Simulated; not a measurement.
Start from Cs$_{2}$AgBiBr$_{6}$ (space group Fm-3m, No. 225; a = 11.187 Å). Axes: x, y, z lie along the cube axes.

Level of theory: plane-wave PAW DFT at the PBEsol level (unnamed code 420 eV), no SOC.

Now apply this change: the cell is compressed by 3.00 % along z with no lateral relaxation, atoms relaxed at fixed cell.

Predict the stress tensor and what it implies for the stiffness.

Stress of the strained cell less that of the base (GPa, compression positive):
```
   0.57    0.00    0.00
   0.00    0.57    0.00
   0.00    0.00    1.72
```

Then −Δσ_ii/ε with ε = -0.0300 gives secant stiffness values (nonlinear terms included at this strain): C33 ≈ 57 GPa, C13 ≈ 19 GPa and C23 ≈ 19 GPa.

As a check, the harmonic strain energy −½ V₀ Δσ:ε is 5.7 meV/atom; the computed energy rise is 5.2 meV/atom.

Stability against distortions was not tested.
